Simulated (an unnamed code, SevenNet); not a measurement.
# Lattice constant a of cubic perovskite TlCdF3 at several levels of theory

No measured value is used here.

```tsv
level (code)	value (Å)
SevenNet-0 (SevenNet)	…
LDA (unnamed code)	…
PBE (unnamed code)	4.489
PBEsol (unnamed code)	4.399
PBEsol+SOC (unnamed code)	4.397
r²SCAN (unnamed code)	4.409
r²SCAN+SOC (unnamed code)	4.407
HSE06 (unnamed code)	4.448
PBE0 (unnamed code)	…
```

Question: What belongs in the gaps?

Answer: 
- SevenNet-0 (SevenNet), value (Å): 4.493
- LDA (unnamed code), value (Å): 4.321
- PBE0 (unnamed code), value (Å): 4.445

Density-functional levels without +SOC have no spin–orbit coupling. SevenNet-0, LDA, PBE, PBEsol, PBEsol+SOC, r²SCAN, r²SCAN+SOC, HSE06, PBE0: the relaxation could not lower the start's symmetry, so the cell can be a saddle point above a distorted one. Cutoffs and k meshes differ between the levels. The unnamed code's density-functional and Hartree–Fock values are scalar-relativistic unless marked +SOC, with PAW data made under PBE.

Machine-learned potentials (SevenNet-0) are trained on DFT data, which may include these solids.
